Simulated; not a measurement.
Consider the formation energy of LaC2 (I4/mmm) from the elements. Reaction: La (P6₃/mmc) + 2 C (graphite) → LaC2 (I4/mmm). A negative value means that the right-hand side lies lower. The value is per atom of the solid.

LaC2 (I4/mmm), 3 atoms in the cell, k-point mesh 10×10×10 on the run's own vectors.
```cif
data_C4La2
_chemical_formula_sum 'La2 C4'
_space_group_name_H-M_alt 'I4/mmm'
_space_group_IT_number 139
_space_group_name_Hall '-I 4 2'
_cell_length_a 3.91240
_cell_length_b 3.91240
_cell_length_c 6.54411
_cell_angle_alpha 90.000
_cell_angle_beta 90.000
_cell_angle_gamma 90.000
loop_
_atom_site_label
_atom_site_type_symbol
_atom_site_symmetry_multiplicity
_atom_site_Wyckoff_symbol
_atom_site_fract_x
_atom_site_fract_y
_atom_site_fract_z
_atom_site_occupancy
La1 La 2 a 0.00000 0.00000 0.00000 1
C1 C 4 e 0.00000 0.00000 0.40114 1
```
(The calculation used a cell of 3 atoms; values per cell refer to that cell.)

La (P6₃/mmc), 4 atoms in the cell, k-point mesh 18×18×6 on the run's own vectors. Conventional cell: a = 3.673 Å, b = 3.673 Å, c = 11.797 Å, α = 90.00°, β = 90.00°, γ = 120.00°.

C (graphite, P6₃/mmc), 4 atoms in the cell, k-point mesh 18×18×6 on the run's own vectors. Conventional cell: a = b = 2.465 Å, c = 6.742 Å, α = β = 90.00°, γ = 120.00°.

Computed with an electronic-structure code (plane waves, PAW), the program's default PAW set, cutoff 420 eV, 500 eV for r2SCAN. The structures are at rest with PBE+D3(BJ); other levels are single points on them. Neutral cells; Fermi-Dirac smearing of at most 0.10 eV in the solids, energies taken to zero width. The lattices are those relaxed with PBE+D3(BJ), so at other levels the solids can be strained, which adds to the spread. A dispersion term (D3(BJ), or D4 for r2SCAN) was computed beside these levels and is taken off wherever the name lacks it. No zero-point or thermal terms. Spin-orbit coupling is left out.

What value does PBE give?

-0.17 eV/atom, for La (P6₃/mmc) + 2 C (graphite) → LaC2 (I4/mmm).

What do the other levels give, and how wide is the spread?


| Level | value (eV/atom) | less PBE |
|---|---|---|
| PBE+D3(BJ) | -0.16 | 0.01 |
| r2SCAN+D4 | -0.33 | -0.16 |

The levels shown span 0.17 eV/atom, from r2SCAN+D4 (-0.33) to PBE+D3(BJ) (-0.16).

The program is a quantum-chemistry and plane-wave code.
